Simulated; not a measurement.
Input:

```xyz
2
Lattice="3.7974 0.0000 0.0000 0.0000 3.7974 0.0000 1.8987 -1.8987 2.7973" Properties=species:S:1:pos:R:3 pbc="T T T"
Mg     0.0000     0.0000     0.0000
Se     1.8987     1.8987     0.0000
```

No spin polarisation.

Method: PBE/PAW, spin-orbit coupling left out. Γ-centred 10×10×10 mesh, Fermi–Dirac width 0.05 eV.

Question: Estimate the hole mass.

Answer: 0.15 mₑ out of plane, 0.82 mₑ in plane (at Γ).

Question: What is the computed electron mass?

Answer: 0.46 mₑ along k, 0.24 mₑ across (at X).

The levels and masses belong to the bands next to the band gap. The cells carry an imposed strain or load. Masses are band curvatures over ±0.01 Å⁻¹ around the edge. Along k means along the line from Γ to the band edge. Whether these cells are dynamically stable was not tested. The cell was made from MgSe in the rock salt structure (space group Fm-3m, No. 225) by this change: biaxial strain −2.50 %, plane normal [001], relaxed out of plane.
